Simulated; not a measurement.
## CsSnI3: energy against strain

CsSnI3 (cubic perovskite, Pm-3m, 49.329 Å³/atom at zero strain) under an equal strain ε in the (001) plane with the normal axis free, as in a coherent film. PBE in a plane-wave DFT program (PAW, default set), 420 eV, 6×6×6 Γ-centred mesh, Fermi-Dirac smearing 0.05 eV; ions are relaxed within the symmetry of each cell. The zero-strain cell is cubic and slightly smaller than the one of lowest energy, and its normal axis was not relaxed anew as in the strained rows. The linear term of the fit below comes from this offset; a fully relaxed crystal would have none.

Here s stands for strain and y for E less E0.

```csv
strain (%),E less E0 (meV/atom)
-1.20,2.55
-0.60,0.76
0.00,0.00
0.60,0.05
1.20,0.99
3.00,?
```

The 5 complete rows are fitted with a parabola, y against s. Least squares gives y = -0.026 - 0.6383·s + 1.2440·s². Residuals (row less fit): 0.019, -0.045, 0.026, 0.011, -0.009; standard error 0.040 (degrees of freedom: 2). Twice the quadratic coefficient over the volume, 2 × 1.2440 meV × 10⁴ × 0.1602 / 49.329 Å³, is twice the biaxial elastic modulus of this plane = 81 ± 1.9 GPa.

Task: Predict the withheld y at s = 3.00 from the fit, and compare with the calculation.

Result: y = -0.026 - 0.6383 × 3.0 + 1.2440 × 3.0² = 9.255 meV/atom. The calculation gives 8.32 meV/atom, 0.935 meV/atom below the prediction (11.2 % of the range of y in the table). The row lies outside the fitted rows, so this is an extrapolation. From the scatter of the fitted rows alone, a prediction at this place has a standard error of 0.259 meV/atom, so the miss is 3.6 times that.

One order more, fitted to all 11 runs of the series, follows each within 0.05, so the miss is the next term of a smooth law. The primitive cell can neither tilt nor turn polar against its symmetry, as such crystals can under strain. CsSnI3 is here the ideal cubic form; the compound distorts at low or room temperature. Rows are the converged runs of the series near zero and its far end; series whose fitted rows scatter by over a few per cent of the range, as at a crossing or softening among them, aren't shown in this form. Most that stay on the fit to the last digits aren't either.
